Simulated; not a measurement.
**BaSnO3: carrier doping**

Take BaSnO$_{3}$ in the cubic perovskite structure (space group Pm-3m, No. 221; a = 4.1313 Å) as the base.

Carriers are added at fixed cell with a uniform background; the Fermi–Dirac width is that of 300 K. The k-mesh (11×11×11, Γ-centred) leaves out the R point, where the valence band has its top, so band edges read on it can make gaps slightly too large and the holes' Fermi levels slightly too close to the edge.

Computed with r2SCAN, no spin-orbit coupling and no spin polarisation: magnetic states, which holes in flat O 2p bands can favour, were not tried.

Notes on the quantities. Fermi level from band edge: Fermi level relative to the doped band's edge (positive inside the band; to 0.05 eV).

```
variant                   gap between the host's bands  Fermi level from band edge
------------------------  ----------------------------  --------------------------
undoped                                        1.56 eV                           –
electrons 2.0×10^21 cm⁻³                           ___                    +1.95 eV
electrons 7.0×10^21 cm⁻³                       1.81 eV                    +3.35 eV
electrons 1.0×10^22 cm⁻³                       1.84 eV                    +3.60 eV
electrons 2.0×10^22 cm⁻³                       1.82 eV                         ___
holes 2.0×10^21 cm⁻³                           1.63 eV                         ___
holes 7.0×10^21 cm⁻³                           1.81 eV                         ___
holes 1.0×10^22 cm⁻³                           1.91 eV                    +0.25 eV
holes 2.0×10^22 cm⁻³                           2.24 eV                    +0.35 eV
```

Problem. Complete the table.

Solution. 
- electrons 2.0×10^21 cm⁻³, gap between the host's bands: 1.65 eV
- electrons 2.0×10^22 cm⁻³, Fermi level from band edge: +4.15 eV
- holes 2.0×10^21 cm⁻³, Fermi level from band edge: +0.05 eV
- holes 7.0×10^21 cm⁻³, Fermi level from band edge: +0.20 eV

Charged cell with a jellium background: band edges are those of the host's band count, energies are not comparable with the neutral cell, and many-body gap narrowing is missing. Gaps are Kohn–Sham eigenvalue differences; semilocal functionals usually give less than the measured gap. Stability against distortions was not tested.
